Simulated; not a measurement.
Carrier doping in MgTe

Start from MgTe in the wurtzite structure (space group P6_3mc, No. 186; a = 4.576 Å, c = 7.457 Å).

Carriers are added at fixed cell with a uniform background; the Fermi–Dirac width is that of 300 K.

Computed with r2SCAN (plane waves to 500 eV, PAW, no spin-orbit coupling).

Candidates:
(a) electrons 1.0×10^21 cm⁻³
(b) holes 3.0×10^21 cm⁻³
(c) electrons 3.0×10^21 cm⁻³
(d) electrons 5.0×10^21 cm⁻³
(e) holes 5.0×10^21 cm⁻³

Notes on the quantities. Fermi level from band edge: Fermi level relative to the doped band's edge (positive inside the band; to 0.05 eV).

### Question
Order them by Fermi level from band edge, lowest first.

### Answer
(b) holes 3.0×10^21 cm⁻³ (+0.25 eV), (e) holes 5.0×10^21 cm⁻³ (+0.35 eV), (a) electrons 1.0×10^21 cm⁻³ (+0.55 eV), (c) electrons 3.0×10^21 cm⁻³ (+0.70 eV), (d) electrons 5.0×10^21 cm⁻³ (+0.85 eV)

Carriers are added with a uniform compensating background; total energy and stress of such cells depend on the potential's zero and are not compared; many-body gap narrowing is missing at this level. No phonon test of stability was made.

The program is an electronic-structure code.
